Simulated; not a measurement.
We look at the energy of the reaction as written. Reaction: 4 cell B + 1/2 O2 (gas) → cell A. The sign is products less reactants.

Cell A: a slab of BAs (zinc blende, F-43m) cut along (110), 65 atoms, rectangular cell of 13.60 × 9.62 Å (130.8 Å²), symmetry Pm within 0.02 Å, 6.5 Å thick under 16 Å of vacuum, in-plane vectors held at the crystal's; planes from bottom to top: As8 | B8 | B8As8 × 3 | O, its two faces unlike (dipole correction applied); added, foreign or displaced atoms, above the top plane: O bound to 1 As at 1.68 Å; spin state with PBE: run without spin, k-point mesh 2×3×1.
```
CELL_PARAMETERS angstrom
     13.60283     0.00000     0.00000
      0.00000     9.61865     0.00000
      0.00000     0.00000    22.77760
ATOMIC_POSITIONS crystal
  B  0.43750 0.14260 0.36821
  B  0.31196 0.36384 0.42339
  B  0.06246 0.36458 0.42511
  B  0.18712 0.14306 0.36852
  As 0.18741 0.98764 0.42709
  As 0.31205 0.24525 0.34338
  As 0.06226 0.24723 0.34447
  As 0.43750 0.98744 0.42692
  B  0.18762 0.11516 0.50291
  B  0.06236 0.39416 0.55914
  B  0.30783 0.39386 0.55978
  B  0.43750 0.11647 0.50292
  As 0.43750 0.99654 0.58232
  As 0.06263 0.23732 0.50107
  As 0.31245 0.23899 0.50017
  As 0.18833 0.99585 0.58307
  B  0.43750 0.64533 0.36742
  B  0.31208 0.86553 0.42495
  B  0.06267 0.86510 0.42559
  B  0.18743 0.64459 0.36871
  As 0.18743 0.48670 0.42647
  As 0.31195 0.74898 0.34417
  As 0.06237 0.74836 0.34482
  As 0.43750 0.48444 0.42290
  B  0.18800 0.61344 0.50252
  B  0.06280 0.89358 0.55885
  B  0.31335 0.89098 0.55883
  B  0.43750 0.61481 0.49615
  As 0.43750 0.49638 0.57598
  As 0.06274 0.73624 0.50105
  As 0.31271 0.73601 0.49994
  As 0.18586 0.49947 0.58526
  B  0.93750 0.14341 0.36893
  B  0.81254 0.36458 0.42511
  B  0.56304 0.36384 0.42339
  B  0.68788 0.14306 0.36852
  As 0.68759 0.98764 0.42709
  As 0.81274 0.24723 0.34447
  As 0.56295 0.24525 0.34338
  As 0.93750 0.98703 0.42721
  B  0.68738 0.11516 0.50291
  B  0.56717 0.39386 0.55978
  B  0.81264 0.39416 0.55914
  B  0.93750 0.11550 0.50267
  As 0.93750 0.99729 0.58283
  As 0.56255 0.23899 0.50017
  As 0.81237 0.23732 0.50107
  As 0.68667 0.99585 0.58307
  B  0.93750 0.64425 0.36912
  B  0.81233 0.86510 0.42559
  B  0.56292 0.86553 0.42495
  B  0.68757 0.64459 0.36871
  As 0.68757 0.48670 0.42647
  As 0.81263 0.74836 0.34482
  As 0.56305 0.74898 0.34417
  As 0.93750 0.48661 0.42675
  B  0.68700 0.61344 0.50252
  B  0.56165 0.89098 0.55883
  B  0.81220 0.89358 0.55885
  B  0.93750 0.61464 0.50234
  As 0.93750 0.49809 0.58295
  As 0.56229 0.73601 0.49994
  As 0.81226 0.73624 0.50105
  As 0.68914 0.49947 0.58526
  O  0.43750 0.61735 0.62926
```

Cell B: a slab of BAs (zinc blende, F-43m) cut along (110), 16 atoms, rectangular cell of 6.80 × 4.81 Å (32.7 Å²), symmetry Pmn2₁ within 0.02 Å, 5.5 Å thick under 16 Å of vacuum, in-plane vectors held at the crystal's; planes from bottom to top: As2 | B2 | B2As2 × 2 | B2 | As2; all atoms within 0.5 Å of the crystal's sites, in a cell too small to show a reconstruction; spin state with PBE: run without spin, k-point mesh 5×6×1.
```xyz
16
Lattice="6.8014 0.0000 0.0000 0.0000 4.8093 0.0000 0.0000 0.0000 21.1011" Properties=species:S:1:pos:R:3 pbc="T T T"
B      5.9512     1.4004     8.3820
B      4.2509     3.5221     9.6663
B      0.8502     3.5221     9.6663
B      2.5505     1.4004     8.3820
As     2.5505    -0.1079     9.7069
As     4.2509     2.3994     7.8244
As     0.8502     2.3994     7.8244
As     5.9512     4.7014     9.7069
B      2.5505     1.1174    11.4347
B      0.8502     3.8051    12.7191
B      4.2509     3.8051    12.7191
B      5.9512     1.1174    11.4347
As     5.9512    -0.0053    13.2767
As     0.8502     2.2968    11.3942
As     4.2509     2.2968    11.3942
As     2.5505     4.8041    13.2767
```

Reference: an isolated O2 molecule (triplet) in a box of 11 × 11 × 13 Å.

Plane-wave PAW calculations with the program, its default PAW set, cutoff 420 eV, 500 eV for r2SCAN. The structures are at rest with PBE, within the held lattices; other levels are single points on them. HSE06 runs on coarser k-point meshes, mended by the PBE difference between the two meshes. Neutral cells; Fermi-Dirac smearing of at most 0.05 eV in the solids, energies taken to zero width. The lattices are those relaxed with PBE, so at other levels the solids can be strained, which adds to the spread. Larger cells are relaxed from a start prepared with the learned potential CHGNet, on a coarser mesh till forces fall under 0.03 eV/Å, which some starts already meet. A dispersion term (D3(BJ), or D4 for r2SCAN) was computed beside these levels and is taken off wherever the name lacks it. Nuclei at rest; no vibrational terms. The structures are the rest points that the relaxations reached, not proven lowest. No correction for cell size. The cells' k-point meshes differ in density, so the last digit is unsettled. Cell A has symmetry Pm within 0.02 Å and got no random move, so less symmetric positions, which may lie lower, weren't tried.

Problem. What value does r2SCAN give?

Solution. -0.71 eV, for 4 cell B + 1/2 O2 (gas) → cell A.

Problem. How does the value move with the functional?

Solution. 
| Level | value (eV) | less r2SCAN |
|---|---|---|
| PBE | -0.68 | 0.03 |
| HSE06 | -0.54 | 0.17 |

The levels shown span 0.17 eV, from r2SCAN (-0.71) to HSE06 (-0.54).
